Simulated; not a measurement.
Step 5 of the relaxation of O on the N site + 1 H in wurtzite AlN, charge 0: positions (Å) and forces (eV/Å). All values below come from PBE, PAW (plane waves to 420 eV). 2×2×2 shifted k-points, no spin polarisation. The relaxation began from the geometry relaxed at the charge before, with small random moves. Other starts of this defect can end lower.

```
97
Lattice="9.3908 0.0000 0.0000 0.0000 10.8435 0.0000 0.0000 0.0000 10.0363" Properties=species:S:1:pos:R:3:forces:R:3 pbc="T T T"
Al     0.0015     1.8768     4.9360   -0.0073    0.0913   -0.0578
Al     0.0041     3.9083     2.6943    0.0008   -0.0696   -0.0363
Al     1.5596     0.8246     2.4428   -0.0575    0.0718    0.0416
Al     1.5967     4.5817     5.0781   -0.0402   -0.0132    0.0225
O     -0.0066     1.0082     1.4730   -0.0103    0.1092   -0.1820
N     -0.0013     3.7676     4.5785    0.0064    0.1915    0.1982
N      1.5543     0.9150     4.3647   -0.0612    0.0142   -0.1036
N      1.5816     4.5731     1.9160   -0.0908   -0.0800    0.0064
Al    -0.0014     1.6979     9.8546   -0.0195   -0.0820   -0.0005
Al    -0.0008     3.6191     7.5106    0.0059   -0.0191   -0.0687
Al     1.5800     0.8998     7.4497   -0.0246    0.0172   -0.0387
Al     1.5561     4.5085    10.0373    0.0167   -0.0108   -0.0411
N     -0.0008     1.8155     6.8842   -0.0023   -0.0045    0.0423
N      0.0002     3.5587     9.4628   -0.0070    0.0535   -0.0186
N      1.6118     0.8790     9.3409    0.0120   -0.0401   -0.0065
N      1.5803     4.5394     6.9761    0.0291    0.0127    0.0159
Al    -0.0008     7.2498     5.0101    0.0014   -0.0237   -0.0058
Al    -0.0016     9.0265     2.4739    0.0133   -0.0372    0.0161
Al     1.5929     6.3733     2.5022   -0.0188    0.0169    0.0409
Al     1.5616     9.9461     4.9722    0.0096    0.0033    0.0165
N     -0.0004     7.2193     1.9072   -0.0022    0.0227   -0.0158
N     -0.0007     9.0461     4.3880    0.0006   -0.0208   -0.0096
N      1.5764     6.3631     4.4203    0.0222    0.0138   -0.0192
N      1.6186     9.8534     1.8996   -0.0634   -0.0041   -0.0386
Al    -0.0008     7.2334    10.0302    0.0024    0.0037    0.0012
Al    -0.0011     9.0492     7.5004    0.0049    0.0115   -0.0162
Al     1.5671     6.3469     7.5401    0.0014   -0.0260   -0.0167
Al     1.5697     9.9336    10.0200    0.0006   -0.0019   -0.0331
N     -0.0009     7.2365     6.9253   -0.0003   -0.0019    0.0113
N     -0.0011     9.0393     9.4180    0.0030    0.0043    0.0269
N      1.5599     6.3227     9.4463    0.0087    0.0159    0.0142
N      1.5657     9.9370     6.8802    0.0060   -0.0262    0.0304
Al     3.1258     1.8224     4.9713   -0.0038   -0.0044    0.0102
Al     3.1105     3.6130     2.5003    0.0103   -0.0140    0.0113
Al     4.6938     0.9086     2.4629   -0.0073    0.0006    0.0078
Al     4.6952     4.5231     5.0082   -0.0056   -0.0146    0.0001
N      3.0888     1.8032     1.8763    0.0276    0.0059   -0.0181
N      3.1178     3.6359     4.4140    0.0094    0.0103   -0.0187
N      4.6952     0.9234     4.3749    0.0018   -0.0029    0.0017
N      4.6956     4.4885     1.9102   -0.0054    0.0226    0.0052
Al     3.1263     1.8029     9.9911    0.0007   -0.0113    0.0147
Al     3.1367     3.6175     7.5248   -0.0100   -0.0030   -0.0085
Al     4.6950     0.9140     7.4919   -0.0061    0.0196   -0.0085
Al     4.6952     4.5112    10.0333   -0.0066   -0.0139   -0.0161
N      3.1364     1.8212     6.8812    0.0142    0.0059    0.0197
N      3.1292     3.6132     9.4371   -0.0020    0.0172    0.0151
N      4.6941     0.9065     9.4102   -0.0054   -0.0128    0.0077
N      4.6949     4.5212     6.9220    0.0029    0.0104    0.0007
Al     3.1412     7.2509     5.0160   -0.0069   -0.0031   -0.0094
Al     3.1656     9.0123     2.4958   -0.0010    0.0234    0.0259
Al     4.6946     6.2961     2.5018   -0.0017    0.0118    0.0282
Al     4.6950     9.9619     4.9962   -0.0039    0.0199   -0.0103
N      3.1616     7.2203     1.8978   -0.0216   -0.0138   -0.0199
N      3.1432     9.0486     4.4079    0.0036   -0.0166   -0.0129
N      4.6945     6.3292     4.4176    0.0042    0.0026   -0.0088
N      4.6945     9.9484     1.8804    0.0030   -0.0208   -0.0105
Al     3.1355     7.2271    10.0218    0.0025   -0.0082   -0.0134
Al     3.1307     9.0458     7.5022   -0.0153    0.0061   -0.0177
Al     4.6949     6.3272     7.5201   -0.0022   -0.0117   -0.0083
Al     4.6948     9.9357    10.0009   -0.0072    0.0172    0.0040
N      3.1338     7.2352     6.9257    0.0003    0.0098    0.0084
N      3.1324     9.0279     9.4107    0.0038   -0.0061    0.0225
N      4.6947     6.3135     9.4301   -0.0011    0.0064    0.0126
N      4.6948     9.9547     6.9067   -0.0004   -0.0149    0.0070
Al     6.2647     1.8227     4.9699    0.0055   -0.0031    0.0089
Al     6.2795     3.6128     2.4995   -0.0124   -0.0179    0.0228
Al     7.8223     0.8176     2.4402    0.0398    0.0483    0.0136
Al     7.7931     4.5812     5.0776    0.0315   -0.0071    0.0249
N      6.2980     1.8034     1.8741   -0.0135   -0.0098    0.0023
N      6.2720     3.6358     4.4136   -0.0098    0.0106   -0.0237
N      7.8378     0.9170     4.3585    0.0598    0.0264   -0.0795
N      7.8130     4.5672     1.9171    0.0951   -0.0871    0.0064
Al     6.2612     1.8018     9.9896    0.0212   -0.0080    0.0102
Al     6.2534     3.6173     7.5244    0.0050    0.0010   -0.0109
Al     7.8088     0.8995     7.4486    0.0325    0.0185   -0.0400
Al     7.8345     4.5064    10.0374   -0.0108    0.0004   -0.0449
N      6.2533     1.8213     6.8798   -0.0123    0.0034    0.0190
N      6.2606     3.6128     9.4368    0.0074    0.0130    0.0146
N      7.7759     0.8763     9.3381   -0.0142   -0.0038    0.0102
N      7.8094     4.5394     6.9758   -0.0333    0.0109    0.0204
Al     6.2485     7.2504     5.0156    0.0098   -0.0026   -0.0120
Al     6.2221     9.0093     2.4954   -0.0040    0.0195    0.0240
Al     7.7983     6.3704     2.5019    0.0161    0.0192    0.0403
Al     7.8283     9.9471     4.9700   -0.0085   -0.0035    0.0215
N      6.2286     7.2172     1.8973    0.0266   -0.0150   -0.0151
N      6.2463     9.0484     4.4071   -0.0008   -0.0154   -0.0100
N      7.8135     6.3622     4.4197   -0.0298    0.0208   -0.0179
N      7.7683     9.8484     1.8978    0.0520    0.0062   -0.0374
Al     6.2541     7.2258    10.0215   -0.0040   -0.0042   -0.0128
Al     6.2588     9.0458     7.5012    0.0125    0.0045   -0.0179
Al     7.8223     6.3464     7.5401   -0.0004   -0.0227   -0.0185
Al     7.8183     9.9322    10.0176    0.0071   -0.0017   -0.0143
N      6.2559     7.2353     6.9252    0.0013    0.0049    0.0097
N      6.2561     9.0267     9.4099   -0.0048   -0.0081    0.0169
N      7.8297     6.3219     9.4465   -0.0080    0.0042    0.0219
N      7.8236     9.9373     6.8779   -0.0092   -0.0254    0.0325
H      0.0301     2.3635     2.7436    0.0423   -0.1859    0.2387
```

The cell's energy here lies 0.94 eV above the relaxed end, reached after 16 steps.
